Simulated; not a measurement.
Structure of amorphous Si₃₄N₃₆ (periodic cell):

```
N18Si17
1.0
    9.51715    -0.34210    -0.20543
   -0.34210     9.19450     0.27313
   -0.20543     0.27313     9.62048
Si N
34 36
Direct
  0.31034   0.82579   0.23477
  0.04444   0.06364   0.11858
  0.36384   0.16866   0.31040
  0.92434   0.38959   0.15409
  0.78545   0.06504   0.14169
  0.28251   0.40428   0.45259
  0.01226   0.83695   0.53422
  0.37357   0.36739   0.12356
  0.42334   0.61978   0.47776
  0.51623   0.82999   0.84999
  0.48912   0.04266   0.06676
  0.04473   0.71914   0.84051
  0.16158   0.59023   0.04207
  0.87579   0.34004   0.44848
  0.18304   0.99783   0.32238
  0.69820   0.08641   0.81935
  0.88507   0.47125   0.91990
  0.92913   0.10455   0.61584
  0.00642   0.51567   0.62926
  0.68516   0.55697   0.57601
  0.19034   0.38316   0.83125
  0.10160   0.61172   0.34689
  0.35413   0.57074   0.72155
  0.84275   0.81947   0.27240
  0.58034   0.52511   0.95643
  0.27372   0.84103   0.91508
  0.19358   0.10957   0.63229
  0.78473   0.74959   0.02504
  0.65837   0.51924   0.26140
  0.57109   0.95570   0.36509
  0.05348   0.07815   0.87759
  0.69665   0.82184   0.60923
  0.44553   0.12559   0.60044
  0.60312   0.38717   0.74352
  0.84201   0.47508   0.55653
  0.24223   0.43124   0.00357
  0.40753   0.18350   0.12851
  0.75476   0.67594   0.19290
  0.08951   0.45607   0.47471
  0.74401   0.97333   0.30077
  0.41954   0.95972   0.92480
  0.58271   0.54107   0.41858
  0.79816   0.39541   0.28538
  0.98237   0.75063   0.37604
  0.14483   0.96974   0.49936
  0.61713   0.71344   0.95014
  0.35814   0.73550   0.80211
  0.50429   0.11372   0.42461
  0.18546   0.19580   0.80694
  0.25730   0.75016   0.07985
  0.28111   0.68675   0.36429
  0.31141   0.34690   0.28926
  0.55500   0.81734   0.48810
  0.47735   0.91286   0.21085
  0.11096   0.90177   0.85137
  0.92625   0.19618   0.15508
  0.86307   0.92255   0.57448
  0.88088   0.11409   0.79498
  0.66230   0.08286   0.00688
  0.59043   0.20269   0.71427
  0.01251   0.43490   0.79978
  0.88711   0.91137   0.10261
  0.53553   0.47292   0.12526
  0.30517   0.24639   0.55137
  0.04301   0.69667   0.65980
  0.71231   0.42434   0.88874
  0.64298   0.91854   0.74906
  0.06128   0.52972   0.18981
  0.88981   0.66775   0.91895
  0.46668   0.46102   0.82562
```

Methods: PBE, scalar-relativistic without spin-orbit coupling; r2SCAN, scalar-relativistic without spin-orbit coupling; HSE06, scalar-relativistic without spin-orbit coupling. Neutral PBE cell, which sets geometry, pressure and energy: sampling: a 2×2×2 Γ-centred mesh; Fermi-Dirac width 0.02 eV; no spin polarisation. The usual formal charges leave 28 electrons over, so the level spacing at the Fermi energy parts defect or band states and needn't be the band gap. Exact exchange is cut at the faces of this 9 Å cell, which leaves hybrid gaps a finite-size error.

A CHGNet melt-quench gave the starting glass, which DFT then relaxed. N atoms were pushed apart under 1.9 Å during the dynamics, to hinder bonds among them. The hot cell started wider than the set density and was brought back towards it in steps. It is the lowest in DFT energy of 2 quenches. It is a model cell: composition and starting density were chosen by hand, and all elements were melted together. No dispersion term was used. Its density started from a set value of 2.98 and ended at 2.89 g/cm³. The simulated quench (nominally 1500 K/ps over its main leg) is rapid and tends to freeze in more defects than a deposited or slowly cooled glass has. Values belong to this one cell and scatter from quench to quench. Volume and shape were free in the relaxation.

Q: Give the pressure, the energy against reference phases and the spacing of the highest filled and lowest empty levels.

A: 
The pressure on a 2×2×2 Γ-centred mesh is -0.07 GPa and the largest force and stress component on that mesh (the relaxation ran on the zone centre alone) is 0.27 eV/Å and 0.1 GPa. The energy relative to beta Si3N4 + silicon (lowest mix at this level among the phases computed, not always the ambient ones) is 0.374 eV/atom and the level spacing at the Fermi energy on a 2×2×2 Γ-centred mesh (PBE) is 0.81 eV. The level spacing at the Fermi energy at the zone centre (PBE) comes out as 1.24 eV and the level spacing at the Fermi energy at the zone centre (r2SCAN) comes out as 1.47 eV. The level spacing at the Fermi energy at the zone centre (HSE06) is 2.06 eV and the distance between the nearest levels spread over more than a fifth of the atoms or a third of the atoms of their main element (six at least) (PBE, zone centre) comes out as 1.24 eV.

Q: At PBE and the zone centre, how localised are the states just below and above the Fermi level (participation number: the atoms over which a state spreads)?

A: The highest filled state is spread over 15.7 atoms' worth, largest on Si6, with weights by element (charge in smoothed Voronoi cells) Si 0.61, N 0.39. The lowest empty state is spread over 26.3 atoms' worth, largest on Si14, with weights by element (charge in smoothed Voronoi cells) Si 0.66, N 0.34.

Neighbours within Si-Si 2.60 Å, Si-N 2.32 Å, N-N 1.70 Å count as bonded. Two cations that share two anions don't count as bonded, nor two that share one unless they lie closer than Si-Si 2.38 Å.

Added carriers, by PBE, scalar-relativistic without spin-orbit coupling on the zone centre alone. Charged cells keep the cell fixed and stand in a uniform background, with no image correction, at a width of 0.01 eV; where the count is odd the moment is locked at 1 μB, unless the neutral cell bore moments. Each starts from the undistorted neutral geometry alone. PBE's self-interaction favours spread-out carriers, so it can miss traps that a hybrid finds.

Q: What happens at PBE when the cell takes an extra electron and the atoms relax?

A: Relaxation lowers the charged cell by 0.56 eV. The largest moves are Si14 0.76 Å, N39 0.28 Å, N43 0.13 Å, Si19 0.10 Å. The level that holds the added charge spreads over 11.4 atoms' worth, most on Si14 (weight 0.26): a partly localised carrier. Bonds broken: Si14-N39. Made neutral again at that geometry, the cell lies +0.38 eV from the neutral start (a closed shell was imposed there, with levels 0.34 eV apart, so this is an upper bound).

Q: What happens at PBE when the cell takes a hole and the atoms relax?

A: Relaxation lowers the charged cell by 0.43 eV. The largest moves are Si9 0.26 Å, Si14 0.24 Å, N39 0.13 Å, N64 0.11 Å. The level that was emptied spreads over 13.3 atoms' worth, most on Si6 (weight 0.20): a partly localised carrier. Bonds broken: Si14-N39. Made neutral again at that geometry, the cell lies +0.42 eV from the neutral start (a closed shell was imposed there, with levels 0.40 eV apart, so this is an upper bound).

A PBE run started with 1 μB on atoms that lack a bond or may hold spare charge lost its moments; other starts weren't tried.
